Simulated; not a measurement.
Consider an 8-atom supercell of CdSe in the zinc blende structure (space group F-43m, No. 216) at its relaxed geometry.

```xyz
8
Lattice="-6.1963 0.0000 0.0000 0.0000 0.0000 6.1963 0.0000 6.1963 0.0000" Properties=species:S:1:pos:R:3 pbc="T T T"
Se    -1.5491     4.6472     4.6472
Se    -4.6472     1.5491     4.6472
Se    -4.6472     4.6472     1.5491
Se    -1.5491     1.5491     1.5491
Cd     0.0000     0.0000     0.0000
Cd    -3.0981     3.0981     0.0000
Cd    -3.0981     0.0000     3.0981
Cd     0.0000     3.0981     3.0981
```

Calculations: unnamed code, PBE, PAW, cutoff 420 eV, scalar-relativistic without spin-orbit coupling.

For the base:

Pressure: 0.0 GPa

It is then changed as follows: one Se atom is added in an open site, starting at the tetrahedral site surrounded by four Se atoms, 2.68 Å from each, atoms relaxed at fixed cell, starting from a slightly rattled geometry.

### Question
Predict the new largest displacement of a host atom from its site in the perfect cell, final site of the added atom and pressure.

### Answer
The largest displacement of a host atom from its site in the perfect cell comes out as 1.39 Å; the final site of the added atom amounts to 1 Se at 2.43 Å and 2 Cd at 2.56–2.69 Å (trigonal pyramidal); the pressure goes from zero to 5.1 GPa.

In so small a cell the defect repeats every few ångströms: this is an ordered compound, not a dilute defect. Seeded moments were not kept for Se interstitial (started 2.68 Å from the nearest host atom). Gaps under 0.05 eV, about the width of the smearing, are given as zero. The defect cell is spin-polarised and ends with 0.0 μB.
